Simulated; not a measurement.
## Response to strain in KMgF3

Take KMgF3 in the cubic perovskite structure (space group Pm-3m, No. 221) as the base.

```xyz
5
Lattice="3.9913 0.0000 0.0000 0.0000 3.9913 0.0000 0.0000 0.0000 3.9913" Properties=species:S:1:pos:R:3 pbc="T T T"
K      0.0000     0.0000     0.0000
Mg     1.9957     1.9957     1.9957
F      1.9957     0.0000     1.9957
F      0.0000     1.9957     1.9957
F      1.9957     1.9957     0.0000
```

Cartesian axes are those of the cell as printed.

Strains are applied to the cell and any free atomic positions relax.

Method: PBEsol (PAW; 420 eV plane waves; scalar-relativistic without spin-orbit coupling).

Notes on the quantities. energy relative to the base: free energy F; pressure: mean of the normal stresses, compression positive.

```csv
case,band gap,smallest direct gap,energy relative to the base,volume per atom,pressure
base,7.12 eV,7.44 eV,0 meV/atom,12.72 Å³,0.01 GPa
uniaxial strain ε_zz = +0.60 %,7.07 eV,7.40 eV,+0.2 meV/atom,12.79 Å³,-0.42 GPa
uniaxial strain ε_zz = +1.80 %,6.98 eV,7.31 eV,+1.7 meV/atom,12.95 Å³,-1.20 GPa
uniaxial strain ε_zz = +2.40 %,6.93 eV,7.26 eV,+2.9 meV/atom,13.02 Å³,-1.56 GPa
uniaxial strain ε_zz = +3.00 %,6.89 eV,7.22 eV,+4.4 meV/atom,13.10 Å³,-1.90 GPa
```

Stability against distortions was not tested.
